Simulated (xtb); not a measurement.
xtb 6.7.1, GFN1-xTB: Co(k2OAc)(nacnac)(tmeda), charge 0, multiplicity 4, 54 atoms. The geometry is a generated start, not checked to be a minimum at this level.

```yaml
run_flags: --grad
method: GFN1-xTB
"--acc": 1 (default)
"--etemp (K)": 300 (default)
basis_functions: 158
valence_electrons: 133
```

Charge 0 and multiplicity 4 are set for this test and not shown to be the ground state. GFN-xTB has no spin term: --uhf 3 sets the occupations alone.

One run each on 1 thread. Values of broydamp tried: 0.02, 0.05, 0.1, 0.2, 0.4 (default), 0.6, 0.8, 1.

### Question
Predict the course of the SCC iterations along this series.

### Answer
Fewest SCC iterations, within one of each other: 0.2 with 15, 0.4 (default) with 14. The count rises to 35 at 0.02. All converge to one solution.

```tsv
broydamp	SCC iterations	end
0.02	35	same solution
0.05	26	same solution
0.1	18	same solution
0.2	15	same solution
0.4 (default)	14	same solution
0.6	17	same solution
0.8	23	same solution
1	23	same solution
```
